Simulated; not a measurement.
Starting structure for the (201) (indexed on the two-atom tetragonal cell) surface of TiAl in its 1x1 cell (cut with top plane Al, bottom plane Ti), outermost plane spacing 0.67 Å in the ideal cut.

```
CELL_PARAMETERS angstrom
      2.82550     0.00000     0.00000
      0.00000     8.61110     0.00000
      0.00000     0.00000    26.50000
ATOMIC_POSITIONS crystal
  Ti 0.50000 0.72308 0.31115
  Al 0.00000 0.44617 0.33633
  Ti 0.50000 0.16925 0.36151
  Al 0.00000 0.89234 0.38669
  Ti 0.50000 0.61542 0.41187
  Al 0.00000 0.33850 0.43705
  Ti 0.50000 0.06159 0.46223
  Al 0.00000 0.78467 0.48741
  Ti 0.50000 0.50776 0.51259
  Al 0.00000 0.23084 0.53777
  Ti 0.50000 0.95392 0.56295
  Al 0.00000 0.67701 0.58813
  Ti 0.50000 0.40009 0.61331
  Al 0.00000 0.12317 0.63849
  Ti 0.50000 0.84626 0.66367
  Al 0.00000 0.56934 0.68885
```

Level of theory: PBE (plane waves to 420 eV, PAW).

Set-up: 16 atoms, Al8Ti8, 10.0 Å thick at the start (thin: gaps and levels are the slab's own); mesh 13x5x1; 0.1 eV smearing; dipole correction on; all atoms relaxed; symmetry of the start imposed; no spin, no spin-orbit, no U.

**Question.** Which atoms move most when this structure relaxes, how far, and what energy is gained?

**Answer.** the energy falls by 0.17 eV. Moves over a fifth of the largest (Å, atoms counted from 1):

| atom | Δx | Δy | Δz |
|---|---|---|---|
| Ti1 | 0.00 | -0.08 | 0.19 |
| Al16 | 0.00 | 0.09 | -0.10 |
| Ti15 | 0.00 | -0.01 | -0.12 |
| Al2 | 0.00 | -0.08 | -0.06 |
| Al14 | 0.00 | 0.06 | 0.08 |
| Ti3 | 0.00 | -0.03 | 0.05 |
| Ti9 | 0.00 | -0.02 | -0.04 |
| Al12 | 0.00 | 0.01 | -0.05 |
| Ti13 | 0.00 | 0.04 | 0.01 |

Path of the relaxation:

| step | E − E_final (eV) | largest force component (eV/Å) |
|---|---|---|
| 1 | 0.169 | 0.864 |
| 2 | 0.020 | 0.213 |
| 3 | 0.001 | 0.044 |
| 4 | 0.000 | 0.009 |
